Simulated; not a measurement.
System: interstitial H in monoclinic ZrO2 with all lengths changed by -1 % (charge state +1). Calculation: PBE, PAW (plane waves to 420 eV).

Settings: 96 host sites, the strained lattice (strain from the relaxed PBE one, atoms relaxed), the Γ point alone, smearing 0.01 eV, spin-restricted, no image-charge correction. Energies are static. The charge state is imposed; whether it is stable for some Fermi level was not computed. Sites that were not tried may lie lower.

Barriers: single points on a 2×2×2 k-point mesh shifted by half a step at the bands' geometries.

The step: H moves alone to another site; the atom moves 2.54 Å along (-0.27, 0.04, -0.45) of the unit cell; the moving atom starts with neighbours O at 0.99, O at 1.89 Å and ends with O at 0.99, O at 1.88 Å.

### Question
What is the computed migration barrier of this step (PBE, PAW)?

### Answer
1.32 eV, the same both ways. At the saddle the moving atom has neighbours 2 O at 1.28 Å. The saddle point's order was not checked, and it lies on a symmetry element of the cell, where a band can be held.
